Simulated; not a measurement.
An input for the program (r2SCAN) and the part of its output that reports the quasi-harmonic study. Lengths are of the primitive cell. The table's rows above 775 K are left out: the expansion runs away there, and above 950 K the run found no equilibrium volume within reach of its cells, so the steep rise towards the table's end marks the limit of the quasi-harmonic approximation and its fit. Dynamical quadrupoles are not included in the interpolation of the phonons between the solved wave vectors.

Input:
```yaml
crystal:
  lattice:
    - [0.0, 3.4972140922, 3.4972140922]
    - [3.4972140922, 0.0, 3.4972140922]
    - [3.4972140922, 3.4972140922, 0.0]
  atoms:
    - { symbol: Sr, position: [0.0, 0.0, 0.0] }
    - { symbol: Cl, position: [0.75, 0.75, 0.75] }
    - { symbol: Cl, position: [0.25, 0.25, 0.25] }
kpoints:
  mp_grid: { grid: [6, 6, 6] }
hamiltonian:
  xc: r2scan
  pseudopotentials: { kind: paw }
scf:
  occupations: { method: fixed }
phonons:
  method: fd
  qmesh: [3, 3, 3]
  temperatures: { t_max: 1000, t_step: 25 }
  thermal_expansion: {}
checkpoint:
  write: run
```

```
--- Thermal expansion: 15 cells in 5 rounds, 0 GPa ---
  no lower state was reached at cell 4
  without vibrations: a 4.94579, b 4.94579, c 4.94579 Å, V 85.5447 Å³, B 37.54 GPa
  at 0 K: a 4.95718, b 4.95718, c 4.95718 Å, V 86.1369 Å³, B 36.72 GPa
  zero-point expansion: a +0.230, b +0.230, c +0.230, V +0.692 %
      T/K        a/Å        b/Å        c/Å       V/Å³ | expansion of a, b, c, V (1e-6/K)   | that of V in the mean from 25 °C | C_P, C_V (J/mol K of the cell) | B_T, B_S (GPa)
     0.00    4.95718    4.95718    4.95718    86.1369 |    0.00    0.00    0.00    0.00 |   56.35 |     0.000     0.000 |    36.72    36.72
   100.00    4.96152    4.96152    4.96152    86.3631 |   18.52   18.52   18.52   55.55 |   71.75 |    55.624    55.051 |    35.68    36.05
   200.00    4.97253    4.97253    4.97253    86.9393 |   24.59   24.59   24.59   73.78 |   77.85 |    70.946    69.006 |    34.03    34.99
   298.15    4.98525    4.98525    4.98525    87.6087 |   27.34   27.34   27.34   82.03 |       - |    75.611    72.180 |    32.41    33.95
   375.00    4.99609    4.99609    4.99609    88.1814 |   29.18   29.18   29.18   87.54 |   85.07 |    77.918    73.173 |    31.09    33.11
   475.00    5.01132    5.01132    5.01132    88.9901 |   31.75   31.75   31.75   95.24 |   89.16 |    80.570    73.822 |    29.23    31.90
   575.00    5.02803    5.02803    5.02803    89.8834 |   35.01   35.01   35.01  105.03 |   93.78 |    83.450    74.162 |    27.05    30.44
   675.00    5.04679    5.04679    5.04679    90.8931 |   39.84   39.84   39.84  119.52 |   99.48 |    87.200    74.362 |    24.32    28.52
   775.00    5.06887    5.06887    5.06887    92.0914 |   48.47   48.47   48.47  145.42 |  107.30 |    93.230    74.490 |    20.62    25.81
  the static fit leaves 0.001 meV an atom of the energies and, of the stresses, 0.000 GPa of each cell's largest along a strain (root mean squares over the cells), whose Pulay part it has at -0.010 GPa
  vibrations' free energy: its fit leaves 0.0514 meV an atom at the most
  the electrons' free energy at temperature is not in it: every band gap is over 1.03 eV
  free energies summed between the sampled wave vectors
  estimated error of the fitted expansion in any direction: up to 159.047e-6/K, at 950 K (an estimate, not a bound: it was exceeded on models of known expansion)
  by sums over the sampled wave vectors an expansion of the volume parts by up to 7.37e-6/K
  by a static energy of one degree less an expansion of the volume parts by up to 2.26e-6/K
  the FFT grids of the static calculations differ: 40 × 40 × 40, 45 × 45 × 45
  band gaps on the cells' k-points are 5.418 to 5.986 eV
```

Warnings of the run: phonon_interpolation_lacks_quadrupole_term, thermal_expansion_settings.

Cost: roughly 2.0 core-hours.

Whether this phase is the stable one at each condition was not tested.

The PAW data sets were generated under PBE and serve the other functionals too.

The program is a first-principles code.
